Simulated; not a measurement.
## Magnetic orders in YMn2

The reference is YMn₂ in the cubic Laves (MgCu2 type) structure (space group Fd-3m, No. 227; ferromagnetic).

```
CELL_PARAMETERS angstrom
      0.00000     3.56095     3.56095
      3.56095     0.00000     3.56095
      3.56095     3.56095     0.00000
ATOMIC_POSITIONS crystal
  Y  0.75000 0.75000 0.75000
  Y  0.50000 0.50000 0.50000
  Mn 0.12500 0.12500 0.12500
  Mn 0.62500 0.12500 0.12500
  Mn 0.12500 0.12500 0.62500
  Mn 0.12500 0.62500 0.12500
```

Each order is relaxed in cell and atoms; arrows give the starting signs on the magnetic atoms.

Level of theory: PBEsol, scalar-relativistic without spin-orbit coupling.

Candidates:
(a) ↑↓↓↑↑↓↓↑ start, q = (0, 1/2, 1/2), 12 atoms
(b) ↑↑↓↓ start, q = (0, 0, 0), 6 atoms
(c) non-magnetic
(d) ↑↓↑↓↑↓↑↓ start, q = (0, 1/2, 1/2), 12 atoms

Base values:

- Volume per atom = 15.05 Å³

Task: Order them by volume per atom, highest first.

Result: (b) ↑↑↓↓ start, q = (0, 0, 0), 6 atoms (15.91 Å³), (a) ↑↓↓↑↑↓↓↑ start, q = (0, 1/2, 1/2), 12 atoms (15.67 Å³), (d) ↑↓↑↓↑↓↑↓ start, q = (0, 1/2, 1/2), 12 atoms (15.57 Å³), (c) non-magnetic (15.03 Å³)

Other magnetic orders, which the real material may have, were not ruled out. Whether these cells are dynamically stable was not tested. Seeded moments were not kept for the base. Spin-polarised in the final run: ↑↓↓↑↑↓↓↑ start, q = (0, 1/2, 1/2), 12 atoms, base, ↑↑↓↓ start, q = (0, 0, 0), 6 atoms and ↑↓↑↓↑↓↑↓ start, q = (0, 1/2, 1/2), 12 atoms; the other runs are not.
